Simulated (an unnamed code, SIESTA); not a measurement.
An unnamed-code input for a self-consistent single point of Nb₆SnGe (Pm-3, 8 atoms in the cell) (DFT, LDA (PW92), plane waves, PAW files made with PBE):

Unnamed-code input:
```yaml
# Nb6SnGe
crystal:
  lattice:
    - [5.257680, 0.000000, 0.000000]
    - [0.000000, 5.257680, 0.000000]
    - [0.000000, 0.000000, 5.257680]
  atoms:
    - { symbol: Nb, position_ang: [0.000000, 2.628840, 3.902198] }
    - { symbol: Nb, position_ang: [0.000000, 2.628840, 1.355482] }
    - { symbol: Nb, position_ang: [3.902198, 0.000000, 2.628840] }
    - { symbol: Nb, position_ang: [1.355482, 0.000000, 2.628840] }
    - { symbol: Nb, position_ang: [2.628840, 3.902198, 0.000000] }
    - { symbol: Nb, position_ang: [2.628840, 1.355482, 0.000000] }
    - { symbol: Sn, position_ang: [0.000000, 0.000000, 0.000000] }
    - { symbol: Ge, position_ang: [2.628840, 2.628840, 2.628840] }
basis:
  ecutwfc: 420.0
kpoints:
  mp_grid: { grid: [4, 4, 4] }
hamiltonian:
  xc: lda
  pseudopotentials: { paw: { folder: ./paw }, kind: paw }
scf:
  occupations: { method: gaussian, width: 0.1 }
output:
  forces: true
  eigenvalues: true
  stress: true
```

Q: Translate this input to SIESTA.

A: This is the input that was run; spellings and numerical settings could be chosen otherwise.

```
# files in the folder: Nb.psml Sn.psml Ge.psml (PseudoDojo LDA standard)
SystemName  Nb6SnGe
SystemLabel siesta

NumberOfAtoms                8
NumberOfSpecies              3
%block ChemicalSpeciesLabel
  1 41 Nb
  2 50 Sn
  3 32 Ge
%endblock ChemicalSpeciesLabel
LatticeConstant              1.0 Bohr
%block LatticeVectors
     9.935575251    0.000000000    0.000000000
     0.000000000    9.935575251    0.000000000
     0.000000000    0.000000000    9.935575251
%endblock LatticeVectors
AtomicCoordinatesFormat      Fractional
%block AtomicCoordinatesAndAtomicSpecies
     0.000000000    0.500000000    0.742190000  1
     0.000000000    0.500000000    0.257810000  1
     0.742190000    0.000000000    0.500000000  1
     0.257810000    0.000000000    0.500000000  1
     0.500000000    0.742190000    0.000000000  1
     0.500000000    0.257810000    0.000000000  1
     0.000000000    0.000000000    0.000000000  2
     0.500000000    0.500000000    0.500000000  3
%endblock AtomicCoordinatesAndAtomicSpecies

XC.functional                LDA
XC.authors                   PW92
PAO.BasisSize                TZP
PAO.EnergyShift              0.005 Ry
MeshCutoff                   350 Ry
%block kgrid.MonkhorstPack
    4   0   0  0.0
    0   4   0  0.0
    0   0   4  0.0
%endblock kgrid.MonkhorstPack
OccupationFunction           MP
OccupationMPOrder            0
ElectronicTemperature        100.0 meV

MaxSCFIterations             150
SCF.Mixer.Method             Broyden
SCF.Mixer.Weight             0.1
SCF.Mixer.History            6
SCF.DM.Tolerance             1.0E-04
Diag.ParallelOverK           true
WriteForces                  true
Charge.Mulliken              end
```

Basis, cutoffs, solver keys and any potentials are the target program's own. This input uses DFT, LDA PW92, numerical atomic orbitals TZP, PseudoDojo LDA standard norm-conserving potentials (rewritten from UPF to PSML). LDA parametrisations can differ slightly between programs.

The starting cell comes from a database of computed structures (which also holds hypothetical and non-ambient phases and stackings), without a prior relaxation at this level.
